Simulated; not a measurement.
Input for (CdS)1/(HgSe)5 zinc blende (001) superlattice on CdS (CdS held in this type, which need not be the stable form):

Input:
```yaml
crystal:
  lattice:
    - [4.190216698, 0.0, 0.0]
    - [0.0, 4.190216698, 0.0]
    - [0.0, 0.0, 19.21726501]
  atoms:
    - { symbol: Cd, position: [0.0, 0.0, 0.0] }
    - { symbol: S, position: [0.5, 0.0, 0.0770828] }
    - { symbol: Hg, position: [0.5, 0.5, 0.1579159] }
    - { symbol: Se, position: [0.0, 0.5, 0.2424994] }
    - { symbol: Hg, position: [0.0, 0.0, 0.3270828] }
    - { symbol: Se, position: [0.5, 0.0, 0.4116662] }
    - { symbol: Hg, position: [0.5, 0.5, 0.4962497] }
    - { symbol: Se, position: [0.0, 0.5, 0.5808331] }
    - { symbol: Hg, position: [0.0, 0.0, 0.6654166] }
    - { symbol: Se, position: [0.5, 0.0, 0.75] }
    - { symbol: Hg, position: [0.5, 0.5, 0.8345834] }
    - { symbol: Se, position: [0.0, 0.5, 0.9191669] }
basis:
  ecutwfc: 420
  ecutrho_ratio: 4
  xc_grid: 2
kpoints:
  mp_grid: { grid: [7, 7, 2] }
hamiltonian:
  xc: pbe
  dispersion: none
  pseudopotentials: { kind: paw }
scf:
  n_extra_bands: 17
  occupations: { method: fermi_dirac, width: 0.01 }
output:
  forces: true
  stress: true
  eigenstates:
    kpoints:
      - [0, 0, 0]
      - [0, 0, 0.5]
      - [0.5, 0.5, 0]
      - [0.5, 0, 0]
      - [0, 0.5, 0]
    e_range: [-4.0, 6.0]
    localisation: true
relax:
  f_tol: 0.02
  max_steps: 60
  cell: { fix: [a, b, angles], stress_tol: 0.08 }
```

All values below come from PBE (plane waves to 420 eV, PAW). Spin–orbit coupling is left out. Its k-point mesh 7×7×2, Fermi–Dirac width 0.01 eV.

**Question.** What does the end of the output print (band table and long remarks left out, numbers rounded to eight decimals)?

**Answer.** 
```
SCF converged after 7 iterations
Free energy (F): -105572.291227 eV
Harris-Foulkes:  -105572.291227 eV  (|F-HF|=5.82e-11)
Internal energy: -105572.290910 eV  (E = F + TS)
E sigma→0 (E₀):  -105572.291068 eV
Entropy (-TS):   -0.000317 eV (-0.026 meV/atom)
Fermi energy:    7.938629 eV
--- Per-component energies (eV) ---
  E_band       = -4984.092366
  E_kinetic    = 4215.275426
  E_local      = -34008.403849  (includes V_loc(G=0)·N_el)
  E_nonlocal   = -2549.562013
  E_hartree    = 15559.754108
  E_xc         = -1892.483853
  E_vxc        = -2105.373690  (∫ρ·V_xc dr)
  E_paw        = -63962.781744  (= ΣΔE_a)
  E_vpaw       = -1655.536605  (= ΣTr[D̂ρ^β])
  E_aug_tail   = 0.001659  (compensation charges beyond the density's cutoff)
  E_ewald      = -22934.090645
  E_smearing   = -0.000317  (= −TS)
  E_closure    = 0.000000  (closes the sum)
  Σ components = -105572.291227   (vs F -105572.291227, Δ=0.00e0)
--- Forces (eV/Å), atoms counted from 1 ---
  atom   1  Cd     0.00000000     0.00000000    -0.00157151
  atom   2  S      0.00000000     0.00000000    -0.00147881
  atom   3  Hg     0.00000000     0.00000000     0.00307501
  atom   4  Se     0.00000000     0.00000000    -0.00418600
  atom   5  Hg     0.00000000     0.00000000    -0.00238228
  atom   6  Se     0.00000000     0.00000000     0.00117577
  atom   7  Hg     0.00000000     0.00000000     0.00141219
  atom   8  Se     0.00000000     0.00000000    -0.00004107
  atom   9  Hg     0.00000000     0.00000000     0.00003896
  atom  10  Se     0.00000000     0.00000000    -0.00336615
  atom  11  Hg     0.00000000     0.00000000     0.00093123
  atom  12  Se     0.00000000     0.00000000     0.00638684
  max |Σ_I F_I| component: 5.81e-6 eV/Å
--- Stress (GPa, compression-positive) ---
        1.870267       0.000000       0.000000
        0.000000       1.892006       0.000000
        0.000000       0.000000      -0.030475
  P = ⅓ Tr σ = 1.2439 GPa (12.439 kbar)
--- Relaxed structure (3 steps of the walk, 3 accepted, 1 SCFs on fresh bases) ---
  F+E_penalty+E_count = -105572.29122701 eV   max|allowed force component| = 6.387e-3 eV/Å   (the final SCF, on the basis selected at the relaxed cell)
  cell:  # Å, volume = 347.3139 Å³
    - [4.19021670, 0.0, 0.0]
    - [0.0, 4.19021670, 0.0]
    - [0.0, 0.0, 19.78104525]
  atoms:
    - { symbol: Cd, position: [0.0, 0.0, 0.00324473] }
    - { symbol: S, position: [0.5, 0.0, 0.07831472] }
    - { symbol: Hg, position: [0.5, 0.5, 0.15584436] }
    - { symbol: Se, position: [0.0, 0.5, 0.24073738] }
    - { symbol: Hg, position: [0.0, 0.0, 0.32560175] }
    - { symbol: Se, position: [0.5, 0.0, 0.41057134] }
    - { symbol: Hg, position: [0.5, 0.5, 0.49559868] }
    - { symbol: Se, position: [0.0, 0.5, 0.58057060] }
    - { symbol: Hg, position: [0.0, 0.0, 0.66564780] }
    - { symbol: Se, position: [0.5, 0.0, 0.75055009] }
    - { symbol: Hg, position: [0.5, 0.5, 0.83552215] }
    - { symbol: Se, position: [0.0, 0.5, 0.92029320] }
```

Cost: around 4 core-minutes (rough).
